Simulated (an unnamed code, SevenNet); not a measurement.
## Ladder of methods for the equilibrium lattice constant a of antifluorite Li₂Te

Reference value: 6.517 Å (measured, temperature not stated, no zero-point or thermal correction; as tabulated in Syrotyuk et al. (2015), arXiv:1510.06546).

```tsv
level (code)	value (Å)	difference (%)
SevenNet-0	6.505	-0.18
LDA (unnamed code)	6.344	-2.65
PBE (unnamed code)	6.515	-0.03
PBEsol+SOC (unnamed code)	6.445	-1.10
r²SCAN (unnamed code)	6.512	-0.08
r²SCAN+SOC (unnamed code)	6.513	-0.06
HSE06 (unnamed code)	6.480	-0.57
PBE0 (unnamed code)	6.482	-0.54
Hartree–Fock (unnamed code)	6.692	+2.69
```

The reference's temperature isn't stated, so close values are not ranked against it. Off by more than 2.50 %, or 3.50 % on the side where a correction would as a rule narrow the miss (bounds picked here): Hartree–Fock (+2.69 %).

The measured value isn't corrected to a static lattice, so vibrations enter the comparison. A static lattice is as a rule a little smaller than the measured one.  Cutoffs and k meshes differ between the levels. The unnamed code's density-functional and Hartree–Fock values are scalar-relativistic unless marked +SOC, with PAW data made under PBE.

Machine-learned potentials (SevenNet-0) are trained on DFT data: a solid inside that data is no test of them.

Differences are worked out from the printed values.

The unnamed code is a quantum-chemistry and plane-wave program.
